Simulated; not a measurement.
# A computed series for TaN: pressure series

Take TaN (space group P-6m2, No. 187; a = 2.9501 Å, c = 2.8977 Å) as the base.

Cell and atoms are relaxed at each pressure.

Method: PBE (PAW, without spin-orbit coupling), earlier PAW set.

| P (GPa) | V (Å³/atom) |
|---|---|
| -1.99 | 10.986 |
| -0.99 | 10.953 |
| 1.79 | 10.863 |
| 4.18 | 10.789 |
| 9.00 | 10.647 |
| 18.00 | 10.406 |
| 30.00 | 10.124 |
| 45.00 | 9.819 |
| 60.00 | 9.554 |

**Question.** Fit a third-order Birch–Murnaghan equation of state.

**Answer.** Least squares on P(V) = (3B₀/2)[(V₀/V)^(7/3) − (V₀/V)^(5/3)]·[1 + (3/4)(B₀′ − 4)((V₀/V)^(2/3) − 1)] gives V₀ = 10.92 Å³/atom, B₀ = 337 GPa and B₀′ = 4.3.

The mesh was chosen for an insulator and is coarse for the gapless case. Load acts through the strain it causes; cell and atoms are relaxed under it. No phonon test of stability was made. No other phases were tried under pressure. All final runs are without spin polarisation. This is not the structure that TaN has at room temperature and ambient pressure.
